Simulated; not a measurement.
Surface energy of the (110) surface of rock-salt NbN (a high-symmetry phase, unstable at 0 K and held by its symmetry) in its 1x1 cell (cut with top plane N + Nb, bottom plane N + Nb), outermost plane spacing 1.56 Å in the ideal cut, worked from total energies, which count from the potentials' own zero.

Computed with PBE (plane waves to 420 eV, PAW).

Model: 16-atom slab, N8Nb8, 10.9 Å thick at the start, 12x9x1 mesh, Fermi-Dirac 0.1 eV, dipole correction, all atoms relaxed; symmetry of the start imposed; no spin, no spin-orbit, no U.

| quantity | value |
|---|---|
| slab, N8Nb8 | -39502.2500 eV |
| bulk cell, NNb, on the slab's in-plane mesh | -4938.2121 eV |
| area of one face | 13.824 Å² |

Question: What surface energy follows, as the mean over the slab's two faces?

Answer: the slab holds N = 8 bulk cells, so E(slab) − N·E(bulk) = 3.446 eV. Divided by 2A = 27.65 Å² this is 124.6 meV/Å², and with 1 eV/Å² = 16.02 J/m², γ = 2.00 J/m².
